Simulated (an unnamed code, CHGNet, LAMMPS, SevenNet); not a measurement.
# How well does each level of theory give the equilibrium lattice constant a of antifluorite Na₂O?

Reference value: 5.55 Å (measured, room temperature, not corrected to a static lattice; as tabulated in Shukla et al. (1998), arXiv:cond-mat/9803380).

**Question.** What do ionic model binks1994, ionic model catlow1992, CHGNet-r²SCAN, SevenNet-0, LDA, PBE, PBEsol, r²SCAN, HSE06, PBE0 give, and how far is each from the reference?

**Answer.** 
```json
[
 {"level (code)": "ionic model binks1994 (shell model, LAMMPS)", "value (Å)": "5.551", "difference (%)": "+0.02"},
 {"level (code)": "ionic model catlow1992 (shell model, LAMMPS)", "value (Å)": "5.549", "difference (%)": "-0.02"},
 {"level (code)": "CHGNet-r²SCAN", "value (Å)": "5.479", "difference (%)": "-1.28"},
 {"level (code)": "SevenNet-0", "value (Å)": "5.588", "difference (%)": "+0.68"},
 {"level (code)": "LDA (unnamed code)", "value (Å)": "5.405", "difference (%)": "-2.61"},
 {"level (code)": "PBE (unnamed code)", "value (Å)": "5.591", "difference (%)": "+0.74"},
 {"level (code)": "PBEsol (unnamed code)", "value (Å)": "5.522", "difference (%)": "-0.50"},
 {"level (code)": "r²SCAN (unnamed code)", "value (Å)": "5.497", "difference (%)": "-0.95"},
 {"level (code)": "HSE06 (unnamed code)", "value (Å)": "5.508", "difference (%)": "-0.76"},
 {"level (code)": "PBE0 (unnamed code)", "value (Å)": "5.508", "difference (%)": "-0.76"}
]
```

Leaving aside ionic model binks1994 (such potentials are often fitted to it), ionic model catlow1992 (such potentials are often fitted to it): The reference is not for a static lattice or low temperature, so close values are not ranked against it. Off by more than 1.25 %, or 1.75 % on the side where a correction would as a rule narrow the miss (bounds picked here): LDA (-2.61 %).

The reference isn't brought to a static lattice, while the calculations are for one, so the differences are not the levels' errors alone. A static lattice is as a rule a little smaller than the measured one.  Cutoffs and k meshes differ between the levels. The unnamed code's density-functional and Hartree–Fock values are scalar-relativistic unless marked +SOC, with PAW data made under PBE.

Empirical potentials (ionic model binks1994, ionic model catlow1992) are fitted to chosen data: where that held the value shown, agreement is built in, and what lay outside the fit can be far off. Machine-learned potentials (CHGNet-r²SCAN, SevenNet-0) are trained on DFT data: a solid inside that data is no test of them.

Differences are worked out from the printed values.

The unnamed code is a first-principles code.
